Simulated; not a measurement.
System: B (model structure, from the C4 type, I4₁32, No. 214). Method: G0W0@PBEsol (hard PAW, contour deformation).

The cell is the one relaxed with PBEsol. Conventional cell: a = 4.6330 Å, b = 4.6330 Å, c = 4.6330 Å, α = 90.00°, β = 90.00°, γ = 90.00°.

The quasiparticle gap at Γ at a fixed k mesh 2×2×2:

| response cutoff | value (eV) |
|---|---|
| 200 eV, 587 empty bands | 4.284 |
| 250 eV, 820 empty bands | 4.298 |
| 300 eV, 1078 empty bands | 4.307 |
| 400 eV, 1659 empty bands | 4.315 |

**Question.** Taking the value to converge with the response cutoff E as E^(−3/2), extrapolate from the last two rows.

**Answer.** With y = y∞ + c/w and weights w = 5196 and 8000 for the last two rows, y∞ = (w2 y2 − w1 y1)/(w2 − w1) = (8000 × 4.315 − 5196 × 4.307)/2804 = 4.330 eV, which lies 0.015 beyond the last row. Successive pairs of rows give 4.333, 4.336, 4.330. The limit also hangs on the law assumed, so its last digits aren't firm.

The other settings are not extrapolated, so this is the limit in one setting alone.

The smallest gap on this mesh is 3.93 eV and indirect: the valence top lies away from Γ, the conduction bottom at Γ.

A model structure was made by putting elements into a prototype or built by hand; it is no filed structure, need not be a known phase, and can be a saddle point held by its symmetry.
